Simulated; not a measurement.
# InP with two functionals, In → Cd

Start from InP in the zinc blende structure (space group F-43m, No. 216; a = 5.9595 Å).

(Cell as relaxed with PBE.)

Levels (PAW): PBE (420 eV, spin-orbit coupling left out); r2SCAN (500 eV, no spin-orbit coupling).

Each level relaxes its own structure.

| base | PBE | r2SCAN |
|---|---|---|
| volume per atom | 26.46 Å³ | 25.76 Å³ |
| lattice parameter a | 5.960 Å | 5.907 Å |
| band gap | 0.44 eV | 1.03 eV |

The change: Cd takes the place of In on all its sites, then cell and atoms are relaxed.

```
quantity                           PBE  r2SCAN
-----------------------------  -------  ------
shortest interatomic distance  2.559 Å     ___
band gap                          zero     ___
```

### Question
Predict the r2SCAN column.

### Answer

- shortest interatomic distance, r2SCAN: 2.538 Å
- band gap, r2SCAN: zero

PBE's shortest interatomic distance lies 0.021 Å above r2SCAN's (0.8 %); the two agree on the band gap. Neither level is exact; r2SCAN is the comparison here, not a measurement.

No phonon test of stability was made. As relaxed here, CdP is a hypothetical phase, not in the database extracts checked. All final runs are without spin polarisation. An odd electron count without spin: CdP.
